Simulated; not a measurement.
# Defect calculation: Ca on the Ga site (Ca_Ga) in metastable zinc-blende GaN

These are PBE, PAW (plane waves to 420 eV) values and carry that method's errors. A 2×2×2 supercell of 64 sites was used; the energies come from a 2×2×2 shifted sampling of its zone. Site at the start: the Ga site. Finite-size correction: monopole term and site-potential alignment. Dielectric constants: PBE linear response of the host. Host gap at this level: 1.54 eV. A cell of this size leaves errors of a few tenths of an eV. Levels are measured in PBE's own, too narrow, gap. Spin–orbit coupling is left out. Each state is the lowest found from its start.

Formation energies E_f are given with the Fermi level at the valence-band maximum. Chemical conditions: Ga-rich (Δμ(Ga) = 0.00 eV, Δμ(Ca) = -1.81 eV, bounded by CaGa4 (I4/mmm); only phases computed here count, gases as isolated molecules at 0 K). Reference phases: Ca: fcc Ca, Ga: alpha gallium.

```
charge         moment (μB)  largest move off a lattice site (Å)  image correction with alignment (eV)  E_f, Ga-rich (eV)
------  ------------------  -----------------------------------  ------------------------------------  -----------------
+1*     not spin-polarised                                 0.27                                     –                  –
0†                     1.0                                 0.26                                  0.00               3.74
−1      not spin-polarised                                 0.25                                  0.11               3.96
```

* At this level the carrier isn't localised at the defect: at charge +1 holes occupy the valence band. Such a state is shallow or no state of the defect, and this cell gives it no level.

† Not settled in this cell, so no level is given: charge 0: a level filled in part, carriers not clearly localised.
